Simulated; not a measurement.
## NbSi2: element substitutions

The reference is NbSi$_{2}$ (space group P6_422, No. 181; a = 4.768 Å, c = 6.576 Å).

Each row replaces one element on all its sites; cell and atoms are relaxed.

The values are results of PBEsol, without spin-orbit coupling, not measurements.

```
change   c/a ratio  shortest interatomic distance
-------  ---------  -----------------------------
base         1.379                     4.834 bohr
Si → Pb      1.366                     5.642 bohr
Si → In      1.379                     5.464 bohr
Si → C       1.327                     3.287 bohr
```

Whether these cells are dynamically stable was not tested. As relaxed here, NbPb2, NbIn2 and NbC2 are hypothetical phases, not in the database extracts checked. The final runs are not spin-polarised. An odd electron count without spin: NbPb2, NbSi2, NbIn2 and NbC2. NbPb2 and NbIn2 have a high density of states at the Fermi level and may be magnetic at this level.
